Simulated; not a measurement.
The parent structure is Mn3ZnN in the anti-perovskite structure (space group Pm-3m, No. 221; a = 3.726 Å; ferromagnetic). Axes: x, y, z lie along the cube axes.

All numbers come from PBEsol/PAW, without spin-orbit coupling.

Strains are applied to the cell and any free atomic positions relax; under biaxial strain the out-of-plane vector relaxes too.

One change was made to it. Results:

```json
[
 {"quantity": "energy relative to the base (free energy F)", "base": "0 meV/atom", "after": "+14 meV/atom"},
 {"quantity": "pressure (mean of the normal stresses, compression positive)", "base": "0.0 GPa", "after": "-6.5 GPa"},
 {"quantity": "largest site moment", "base": "1.11 μB", "after": "1.36 μB"}
]
```

Question: What was done to the base?
A) uniaxial strain ε_zz = +3.21 %
B) biaxial strain −1.49 %, plane normal [001], relaxed out of plane
C) tensor shear ε_yz = −2.87 %
D) uniaxial strain ε_yy = +0.98 %

Answer: A, uniaxial strain ε_zz = +3.21 %. For comparison, the energy relative to the base in the other runs: biaxial strain −1.49 %, plane normal [001], relaxed out of plane gives +8.3 meV/atom; uniaxial strain ε_yy = +0.98 % gives +1.4 meV/atom; tensor shear ε_yz = −2.87 % gives +13 meV/atom.

The magnetic state is the one reached from the starting moments; the real material's order can differ, and small cells can't hold many antiferromagnetic ones. Without a gap, meshes like the base's 13×13×13 leave anisotropic stresses uncertain by several tenths of a GPa, and small strain energies with them. Stability against distortions was not tested.
